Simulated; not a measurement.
Start of a relaxation of a bare Mg wire along [0001], 10 atoms a period:

```
CELL_PARAMETERS angstrom
     17.50000     0.00000     0.00000
      0.00000    17.00000     0.00000
      0.00000     0.00000     5.18000
ATOMIC_POSITIONS crystal
  Mg 0.31771 0.50000 0.00000
  Mg 0.40886 0.33749 0.00000
  Mg 0.40886 0.44583 0.50000
  Mg 0.40886 0.66251 0.00000
  Mg 0.50000 0.50000 0.00000
  Mg 0.50000 0.60834 0.50000
  Mg 0.59114 0.33749 0.00000
  Mg 0.59114 0.44583 0.50000
  Mg 0.59114 0.66251 0.00000
  Mg 0.68229 0.50000 0.00000
```

Computed with PBE (plane waves to 420 eV, PAW). Mesh 1×1×12. No spin polarisation. Isolated but for its images some 11 Å away. An idealised model, cut from the bulk lattice. Fermi–Dirac width 0.05 eV. Atoms and the period are free.

Q: What does it relax into, and how much energy is released?

A: The free energy falls by 0.089 eV a period.

```
CELL_PARAMETERS angstrom
     17.50000     0.00000     0.00000
      0.00000    17.00000     0.00000
      0.00000     0.00000     4.97809
ATOMIC_POSITIONS crystal
  Mg 0.32053 0.50148 0.00000
  Mg 0.41150 0.33946 0.00000
  Mg 0.40753 0.44514 0.50000
  Mg 0.40898 0.65903 0.00000
  Mg 0.50000 0.49998 0.00000
  Mg 0.50000 0.60979 0.50000
  Mg 0.58850 0.33946 0.00000
  Mg 0.59247 0.44514 0.50000
  Mg 0.59102 0.65903 0.00000
  Mg 0.67947 0.50148 0.00000
```
